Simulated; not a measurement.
Here is the system:

End structure of F on the 1x1 (001) surface of TiAl3 (cut with top plane 2 Al), one in a 2x2 cell, started at the site 'bridge Al-Al (span 2.7 Å)':

```yaml
crystal:
  lattice:
    - [7.69238, 0.00000, 0.00000]
    - [0.00000, 7.69238, 0.00000]
    - [0.00000, 0.00000, 28.00000]
  atoms:
    - { symbol: Al, position: [0.25000, 0.00000, 0.34996] }
    - { symbol: Al, position: [0.25000, 0.50000, 0.34996] }
    - { symbol: Al, position: [0.75000, 0.00000, 0.34996] }
    - { symbol: Al, position: [0.75000, 0.50000, 0.34996] }
    - { symbol: Al, position: [0.00000, 0.25000, 0.34996] }
    - { symbol: Al, position: [0.00000, 0.75000, 0.34996] }
    - { symbol: Al, position: [0.50000, 0.25000, 0.34996] }
    - { symbol: Al, position: [0.50000, 0.75000, 0.34996] }
    - { symbol: Al, position: [0.00000, 0.00000, 0.42513] }
    - { symbol: Al, position: [0.00000, 0.50000, 0.42513] }
    - { symbol: Al, position: [0.50000, 0.00000, 0.42513] }
    - { symbol: Al, position: [0.50000, 0.50000, 0.42513] }
    - { symbol: Ti, position: [0.25000, 0.25000, 0.42282] }
    - { symbol: Ti, position: [0.25000, 0.75000, 0.42282] }
    - { symbol: Ti, position: [0.75000, 0.25000, 0.42282] }
    - { symbol: Ti, position: [0.75000, 0.75000, 0.42282] }
    - { symbol: Al, position: [0.00072, 0.24981, 0.50050] }
    - { symbol: Al, position: [0.99984, 0.75003, 0.49995] }
    - { symbol: Al, position: [0.49942, 0.24965, 0.50019] }
    - { symbol: Al, position: [0.49978, 0.75018, 0.49987] }
    - { symbol: Al, position: [0.24981, 0.00072, 0.50050] }
    - { symbol: Al, position: [0.24965, 0.49942, 0.50019] }
    - { symbol: Al, position: [0.75003, 0.99984, 0.49995] }
    - { symbol: Al, position: [0.75018, 0.49978, 0.49987] }
    - { symbol: Al, position: [0.24995, 0.24995, 0.57789] }
    - { symbol: Al, position: [0.24964, 0.74686, 0.57468] }
    - { symbol: Al, position: [0.74686, 0.24964, 0.57468] }
    - { symbol: Al, position: [0.74917, 0.74917, 0.57445] }
    - { symbol: Ti, position: [0.99943, 0.99943, 0.57775] }
    - { symbol: Ti, position: [0.99998, 0.49729, 0.57799] }
    - { symbol: Ti, position: [0.49729, 0.99998, 0.57799] }
    - { symbol: Ti, position: [0.50116, 0.50116, 0.57552] }
    - { symbol: Al, position: [0.24556, 0.99337, 0.65241] }
    - { symbol: Al, position: [0.25554, 0.50083, 0.65097] }
    - { symbol: Al, position: [0.74567, 0.99785, 0.64858] }
    - { symbol: Al, position: [0.74810, 0.50007, 0.64941] }
    - { symbol: Al, position: [0.99337, 0.24556, 0.65241] }
    - { symbol: Al, position: [0.99785, 0.74567, 0.64858] }
    - { symbol: Al, position: [0.50083, 0.25554, 0.65097] }
    - { symbol: Al, position: [0.50007, 0.74810, 0.64941] }
    - { symbol: F, position: [0.12573, 0.12573, 0.69946] }
```

Set-up: 41 atoms, 8.4 Å thick at the start under the adsorbate (thin: gaps and levels are the slab's own); mesh 4x4x1; 0.1 eV smearing; dipole correction on; single point; on the structure that PBE left under its start's symmetry; no spin, no spin-orbit, no U, no dispersion correction. At the end it is bonded to 2 Al. In PBE it is, or lies within 0.03 eV of, the lowest of the starts that converged; the order may differ at this level.

A negative adsorption energy means that the adsorbate is more stable on the surface than in its reference.

Q: Estimate the work function of the top face that the program with r2SCAN, at the PBE geometry returns for this input.

A: 4.41 eV

Q: What change of the step from the bottom to the top vacuum level, against the clean slab does r2SCAN, at the PBE geometry give?

A: 0.12 eV

Q: Give the adsorption energy against ½ F2(g) at the same level at the level r2SCAN, at the PBE geometry.

A: -4.48 eV

Q: Predict the change of the work function from r2SCAN, at the PBE geometry.

A: 0.13 eV
